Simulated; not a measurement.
Response to strain and stress in HfO2

The reference is HfO₂ in the fluorite structure (space group Fm-3m, No. 225).

```
CELL_PARAMETERS angstrom
      0.00000     2.52945     2.52945
      2.52945     0.00000     2.52945
      2.52945     2.52945     0.00000
ATOMIC_POSITIONS crystal
  Hf 0.00000 0.00000 0.00000
  O  0.25000 0.25000 0.25000
  O  0.75000 0.75000 0.75000
```

Cartesian axes are those of the cell as printed.

Strains are applied to the cell and any free atomic positions relax; under biaxial strain the out-of-plane vector relaxes too; under stress the whole cell relaxes.

Method: r2SCAN, no SOC, earlier PAW set.

Candidates:
(a) uniaxial stress, 2 GPa tension along x
(b) biaxial strain −1.84 %, plane normal [110], relaxed out of plane
(c) strain tensor (xx, yy, zz, yz, xz, xy) = (+1.28, −0.32, +0.49, +0.39, −1.09, +1.29) %
(d) tensor shear ε_yz = −3.62 %

Notes on the quantities. energy relative to the base: free energy F.

### Question
Order them by energy relative to the base, highest first.

### Answer
(d) tensor shear ε_yz = −3.62 % (+13 meV/atom), (b) biaxial strain −1.84 %, plane normal [110], relaxed out of plane (+11 meV/atom), (c) strain tensor (xx, yy, zz, yz, xz, xy) = (+1.28, −0.32, +0.49, +0.39, −1.09, +1.29) % (+6.8 meV/atom), (a) uniaxial stress, 2 GPa tension along x (+0.2 meV/atom)

Stability under load was not tested beyond the relaxation. This is not the structure that HfO2 has at room temperature and ambient pressure.
